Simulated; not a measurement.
## A computed series for ScBi: pressure series

The reference is ScBi in the rock salt structure (space group Fm-3m, No. 225; a = 6.0104 Å; a cell from a computed database, its experimental status unchecked).

Cell and atoms are relaxed at each pressure.

Calculations: r2SCAN (plane waves to 500 eV, PAW, no spin-orbit coupling).

```csv
P (GPa),V (Å³/atom)
-2.01,28.087
-1.01,27.599
0.88,26.780
2.10,26.315
4.50,25.502
8.99,24.256
14.98,22.957
22.49,21.695
29.99,20.690
```

A third-order Birch–Murnaghan fit to these points gives V₀ = 27.15 Å³/atom, B₀ = 64 GPa and B₀′ = 4.1. At pressure 30 GPa the volume is 76.2 % of V₀.

Load acts through the strain it causes; cell and atoms are relaxed under it. No phonon test of stability was made. Competing high-pressure phases were not computed. All final runs are without spin polarisation.

The program is a first-principles code.
